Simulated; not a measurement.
Defect: O vacancy in spinel ZnGa2O4, charge state +2. The step: one O atom jumps into the vacancy from a nearby O site; the atom moves 2.90 Å along (-0.24, 0.02, 0.24) of the unit cell; the moving atom starts with neighbours Ga at 1.99, 2 Ga at 2.03; Zn at 1.99 Å and ends with Ga at 1.99, 2 Ga at 2.03; Zn at 1.99 Å. DFT values are from the program (plane-wave PAW, 420 eV unless said) in a cell of 56 host sites, spin-restricted, static, with no finite-size correction. The charge state is imposed; whether it is stable for some Fermi level was not computed. Forms of the defect that were not tried may lie lower. For the PBE band: the saddle point's order was not checked, and it lies on a symmetry element of the cell, where a band can be held.

```json
[
 {"Level": "CHGNet universal potential (has no charge state), its own band", "Forward barrier (eV)": "0.85", "Cost of the band or of the saddle's single point": "-"},
 {"Level": "PBE, the Γ point alone, band relaxed", "Forward barrier (eV)": "1.13", "Cost of the band or of the saddle's single point": "about 4 core-minutes (a rough figure)"},
 {"Level": "PBE, a 2×2×2 k-point mesh shifted by half a step, same geometries", "Forward barrier (eV)": "1.15", "Cost of the band or of the saddle's single point": "very roughly 70 core-seconds"},
 {"Level": "r2SCAN at 500 eV, the Γ point alone, same geometries", "Forward barrier (eV)": "1.28", "Cost of the band or of the saddle's single point": "about 30 core-seconds (a rough figure)"}
]
```

The program is a quantum-chemistry and plane-wave code.
